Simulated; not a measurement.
Pressure series in ZrTiO4

Start from ZrTiO$_{4}$ (space group P2_12_12, No. 18; a = 4.725 Å, b = 5.076 Å, c = 5.628 Å; a cell from a computed database, its experimental status unchecked).

Cell and atoms are relaxed at each pressure.

Computed with DFT with PBEsol, PAW potentials and a 420 eV plane-wave cutoff, no spin-orbit coupling.

```csv
pressure (GPa),volume per atom (Å³/atom)
-2,11.361
-1,?
0,11.248
0.7,11.209
3,11.085
10,10.715
```

Problem. Fit the third-order Birch–Murnaghan form P(V) = (3B₀/2)[(V₀/V)^(7/3) − (V₀/V)^(5/3)]·[1 + (3/4)(B₀′ − 4)((V₀/V)^(2/3) − 1)] (squares taken in P) to the rows shown and predict the withheld row.

Solution. Least squares on the printed values gives V₀ = 11.248 Å³/atom, B₀ = 203 GPa, B₀′ = 0.8; this predicts 11.304 Å³/atom, and the run gives 11.304 Å³/atom, in agreement.

Load acts through the strain it causes; cell and atoms are relaxed under it. Stability against distortions was not tested. Competing high-pressure phases were not computed. All final runs are without spin polarisation.
